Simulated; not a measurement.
System: BaF₂ (P6₃/mmc, No. 194, 6 atoms in the cell; start mp-8644; a measured phase of this formula has another space group). Method: r²SCAN (PAW).

Settings: plane-wave cutoff 560 eV, 12×12×6 k mesh (along the axes of the cell as run), Fermi–Dirac smearing 0.01 eV, scalar-relativistic PAW data made under PBE.

Cell (relaxed at this level):

Space group P6₃/mmc (No. 194); a = b = 4.4022 Å, c = 6.0095 Å, α = β = 90.00°, γ = 120.00°

```csv
atom,site,symmetry,x,y,z
Ba,2c,-6m2,0.3333,0.6667,0.2500
F,2a,-3m.,0.0000,0.0000,0.0000
F,2d,-6m2,0.6667,0.3333,0.2500
```

What does this level give for the band gap, Γ–Γ gap and bulk modulus?


band gap: 6.65 eV (on the SCF k mesh)
Γ–Γ gap: 7.17 eV
bulk modulus: 58.3 GPa

Note: the relaxation could not lower the start's symmetry, so the cell can be a saddle point above a distorted one; the bulk modulus is −V dP/dV from two relaxed cells at ±2 % in volume.

Spin–orbit coupling is not included.

Computed values are for the static lattice.

A start named mp-… is a Materials Project structure, which need not be a measured phase.

The program is an electronic-structure code.
